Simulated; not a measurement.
The reference is a 16-atom supercell of NbN in the rock salt structure (space group Fm-3m, No. 225; a = 4.421 Å) at its relaxed geometry.

Method: PBE (PAW, no SOC).

For the base:

The pressure comes out as 0.1 GPa.

The change: one N atom is replaced by B, atoms relaxed at fixed cell, starting from a slightly rattled geometry.

**Question.** Predict the new pressure and largest displacement of a host atom from its site in the perfect cell.

**Answer.** The pressure goes up by 5.2 GPa to 5.3 GPa; the largest displacement of a host atom from its site in the perfect cell comes out as 0.19 Å.

The cell is small, so the values are those of an ordered compound at a high defect concentration; dilute-limit values will differ. The final runs are not spin-polarised. The perfect cell was held in its cubic symmetry, whereas the defect cell, started from rattled atoms, relaxed to the lower symmetry R3m. Its pressure and displacements therefore include a symmetry-breaking distortion of the rock salt lattice, which is prone to soft modes in static calculations, and not only the size effect of B.
